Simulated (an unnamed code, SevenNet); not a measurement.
## How the equilibrium lattice constant a of NbO2 (P4₂/mnm, No. 136, 6 atoms in the cell; start mp-2533; high-temperature phase) moves with the method

No measured value is used here.

```tsv
level (code)	value (Å)
SevenNet-0	5.020
LDA (unnamed code)	4.888
PBE (unnamed code)	4.964
PBE-D3(BJ) (unnamed code)	4.941
HSE06 (unnamed code)	4.928
```

The crystal itself was run without spin with LDA, PBE, PBE-D3(BJ), HSE06; a magnetic state was not tried in these runs. SevenNet-0, LDA, PBE, PBE-D3(BJ), HSE06: the relaxation could not lower the start's symmetry, so the cell can be a saddle point above a distorted one. HSE06: the run has no spin polarisation, so it can have missed a magnetic state. Cutoffs and k meshes differ between the levels. The unnamed code's density-functional and Hartree–Fock values are scalar-relativistic unless marked +SOC, with PAW data made under PBE.

Machine-learned potentials (SevenNet-0) are trained on DFT data: a solid inside that data is no test of them.

A start named mp-… is a Materials Project structure, which need not be a measured phase.

The unnamed code is a program for electronic structure.
